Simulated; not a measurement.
# Variants of one calculation on CdF2 (Fm-3m, 3 atoms in the cell)

```
CdF2
1.0
    0.00000     2.64003     2.64003
    2.64003     0.00000     2.64003
    2.64003     2.64003     0.00000
Cd F
1 2
Direct
  0.00000   0.00000   0.00000
  0.25000   0.25000   0.25000
  0.75000   0.75000   0.75000
```

Base run A: HSE06, default PAW files made with PBE, self-consistent single point.

Its settings: basis.ecutwfc = 420 eV; kpoints.mp_grid.grid = 5 5 5; hamiltonian.xc = hse06; hamiltonian.pseudopotentials = {kind: paw} (the program's default PAW files); scf.occupations.method = fixed.

The starting cell comes from a database of computed structures (which also holds hypothetical and non-ambient phases and stackings), without a prior relaxation at this level. Its lattice was rescaled by a random factor within 2.5 % of one. In the base run, with a pressure of about 10 GPa the cell is away from its equilibrium volume at this level. The program's pressure includes its estimate of the finite-basis (Pulay) stress. Another mesh or the band path of this cell gives a smaller gap, so this value is not converged in the mesh.

ΔF is the free energy per atom less that of run A. A dash stands where there is no value to compare (another energy zero or no entropy term, no result, no spin, no clean gap, or a mesh too coarse for one). Total energies depend on the potentials, the functional and any Hubbard or dispersion term, so they are compared only between runs that share all of them.

The shifted mesh of run D leaves out Γ, where run A has its lowest empty level, so its gap on the mesh comes out too large. That mesh also keeps only part of the crystal's symmetry, hence the larger number of k-points.

```json
[
 {"run": "A", "change": "base", "ΔF (meV/atom)": "0.00", "pressure (GPa)": "9.60", "gap on the mesh (eV)": "5.544", "k-points": "10"},
 {"run": "B", "change": "hamiltonian.xc: hse06 → pbe [PBE]", "ΔF (meV/atom)": "–", "pressure (GPa)": "13.73", "gap on the mesh (eV)": "3.405", "k-points": "10"},
 {"run": "C", "change": "hamiltonian.xc: hse06 → pbe0 [PBE0]", "ΔF (meV/atom)": "–", "pressure (GPa)": "9.37", "gap on the mesh (eV)": "6.295", "k-points": "10"},
 {"run": "D", "change": "kpoints.mp_grid.shift: default → 0.5 0.5 0.5", "ΔF (meV/atom)": "0.02", "pressure (GPa)": "9.60", "gap on the mesh (eV)": "5.880", "k-points": "19"},
 {"run": "E", "change": "scf.convergence.dr2_threshold: default (1e-07 eV) → 0.001 eV", "ΔF (meV/atom)": "0.00", "pressure (GPa)": "9.59", "gap on the mesh (eV)": "5.544", "k-points": "10"},
 {"run": "F", "change": "scf.mixing.algorithm: default (the program chose MSR1) → anderson; scf.mixing.beta: default → 0.02", "ΔF (meV/atom)": "0.00", "pressure (GPa)": "9.60", "gap on the mesh (eV)": "5.544", "k-points": "10"}
]
```

Run D against A: The free energy hardly moves (within 1 meV/atom), the pressure stays at 9.60 GPa and the gap on the mesh goes from 5.544 to 5.880 eV.

Run B against A: The pressure goes from 9.60 to 13.73 GPa and the gap on the mesh goes from 5.544 to 3.405 eV.

Run C against A: The pressure goes from 9.60 to 9.37 GPa and the gap on the mesh goes from 5.544 to 6.295 eV.

Keys are those of the program.
